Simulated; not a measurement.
Band structure of a (101) slab of HfC (cut from a parent of space group no. 225; 16 atoms in the cell).

```xyz
16
Lattice="4.6296 0.0000 0.0000 0.0000 6.5473 0.0000 0.0000 0.0000 20.9154" Properties=species:S:1:pos:R:3 pbc="T T T"
Hf     0.0000     5.2612     9.6384
Hf     2.3148     3.6244     8.0000
Hf     0.0000     1.9876     9.6384
Hf     2.3148     0.3507     8.0000
Hf     0.0000     1.9876    12.9154
Hf     2.3148     0.3507    11.2769
Hf     0.0000     5.2612    12.9154
Hf     2.3148     3.6244    11.2769
C      0.0000     0.3507     8.0000
C      2.3148     1.9876     9.6384
C      0.0000     3.6244     8.0000
C      2.3148     5.2612     9.6384
C      0.0000     3.6244    11.2769
C      2.3148     5.2612    12.9154
C      0.0000     0.3507    11.2769
C      2.3148     1.9876    12.9154
```

Method: PBE, PAW files (plane waves).

Settings: basis.ecutwfc = 30.9 Ry; kpoints.mp_grid.grid = 4 3 1; hamiltonian.xc = pbe; hamiltonian.pseudopotentials = {kind: paw} (the program's default PAW files); scf.occupations.method = fermi_dirac; scf.occupations.width = 0.0073 Ry; kpoints.band_path.npoints = 10.

The starting cell comes from a database of computed structures (which also holds hypothetical and non-ambient phases and stackings), without a prior relaxation at this level. The slab is cut from that crystal, and its faces are unrelaxed. Its lattice was rescaled in the plane by a random factor within 2.5 % of one. Spin-orbit coupling is off. Spin polarisation is off, though cut faces can carry moments; the slab shows no gap.

Levels in eV from the Fermi level, bands 117 to 124:
```tsv
point	117	118	119	120	121	122	123	124
Γ	-0.52	-0.35	0.09	0.12	0.44	0.55	0.55	0.67
X	-1.59	-1.59	-0.42	-0.42	0.29	0.29	0.70	0.70
S	-1.01	-1.01	-1.01	-1.01	0.20	0.20	0.20	0.20
Y	-0.47	-0.47	0.11	0.11	0.49	0.49	0.65	0.65
```

Bands cross the Fermi level along this path, so the cell is metallic at this level.

Keys are those of the program.
